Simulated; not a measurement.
Consider B in the diamond structure (space group Fd-3m, No. 227; a hypothetical phase, not in the database extracts checked; relaxed with 0.1 eV smearing).

```xyz
2
Lattice="0.0000 2.0163 2.0163 2.0163 0.0000 2.0163 2.0163 2.0163 0.0000" Properties=species:S:1:pos:R:3 pbc="T T T"
B      1.0082     1.0082     1.0082
B      0.0000     0.0000     0.0000
```

Cartesian axes are those of the cell as printed.

Calculations: PBEsol, no spin-orbit coupling.

Base values:

The band gap is zero and the volume per atom comes out as 8.20 Å³.

The change: uniaxial stress, 1 GPa tension along z; all other stress components relax to zero. The diamond structure is held only by its symmetry here: it is unstable against stretching along z, and the load breaks the symmetry, so that the cell relaxes into another structure (space group I4_1/amd).

**Question.** Estimate the effect on the band gap.

**Answer.** The band gap is still zero.

**Question.** How does this affect the volume per atom?

**Answer.** The volume per atom decreases by 1.553 Å³ (8.20 Å³ → 6.64 Å³).

Cell and atoms are relaxed under the load. Stability under load was not tested beyond the relaxation. The volume change is that of the collapse into the other structure, not an elastic response to 1 GPa: the energy falls even without the work of the load.
